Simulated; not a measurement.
**A computed series for CdGeAs2: point defects**

Take an 8-atom supercell of CdGeAs2 in the chalcopyrite structure (space group I-42d, No. 122; a = 5.981 Å, c = 11.298 Å) at its relaxed geometry as the base.

One neutral defect a cell, atoms relaxed at fixed cell.

All numbers come from r2SCAN (plane waves to 500 eV, PAW, without spin-orbit coupling).

```json
[
 {"variant": "perfect supercell", "largest displacement of a host atom from its site in the perfect cell": "–", "pressure": "0.0 GPa", "energy gained by relaxation": "–"},
 {"variant": "Ga on a Ge site, symmetric start", "largest displacement of a host atom from its site in the perfect cell": "0.02 Å", "pressure": "-0.2 GPa", "energy gained by relaxation": "0.01 eV"},
 {"variant": "Ge on a Cd site (antisite)", "largest displacement of a host atom from its site in the perfect cell": "?", "pressure": "?", "energy gained by relaxation": "–"},
 {"variant": "As vacancy, symmetric start", "largest displacement of a host atom from its site in the perfect cell": "0.51 Å", "pressure": "-1.5 GPa", "energy gained by relaxation": "0.48 eV"},
 {"variant": "Cd on a Ge site (antisite), symmetric start", "largest displacement of a host atom from its site in the perfect cell": "0.14 Å", "pressure": "3.0 GPa", "energy gained by relaxation": "0.40 eV"}
]
```

Q: What belongs in the blanks?

A: 
- Ge on a Cd site (antisite), largest displacement of a host atom from its site in the perfect cell: 0.13 Å
- Ge on a Cd site (antisite), pressure: 0.8 GPa

The magnetic state is the one reached from the starting moments; the real material's order can differ, and small cells can't hold many antiferromagnetic ones. In so small a cell the defect repeats every few ångströms: this is an ordered compound, not a dilute defect. A case with no gap was solved on a k-mesh chosen for an insulator, which is coarse for it. Defects with a symmetric start kept the site's symmetry and may sit on a saddle; the others started slightly shaken. Seeded moments were not kept for Ga on a Ge site, Ge on a Cd site (antisite), As vacancy and Cd on a Ge site (antisite).

The program is a first-principles code.
